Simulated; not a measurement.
Fluorite AuAl2, treated with r²SCAN (PAW).

Run with plane-wave cutoff 600 eV, 18×18×18 k mesh, Fermi–Dirac smearing of a width set by the program, scalar-relativistic PAW data made under PBE.

Computed at the level's own relaxed cell.

Question: Predict the Poisson ratio, polycrystal shear modulus (Hill average), Voigt–Reuss–Hill bulk modulus, elastic constant C44, elastic constant C12 and elastic constant C11.

Answer: 
- Poisson ratio = 0.332
- polycrystal shear modulus (Hill average) = 44.6 GPa
- Voigt–Reuss–Hill bulk modulus = 118 GPa
- elastic constant C44 = 56.4 GPa
- elastic constant C12 = 97.4 GPa
- elastic constant C11 = 160 GPa

Elastic constants are with the ions relaxed.

Spin–orbit coupling is not included; it can shift volumes and moduli of such heavy elements.

The computed numbers hold no vibrational or temperature effects.

Computing time: roughly 25 core-minutes.
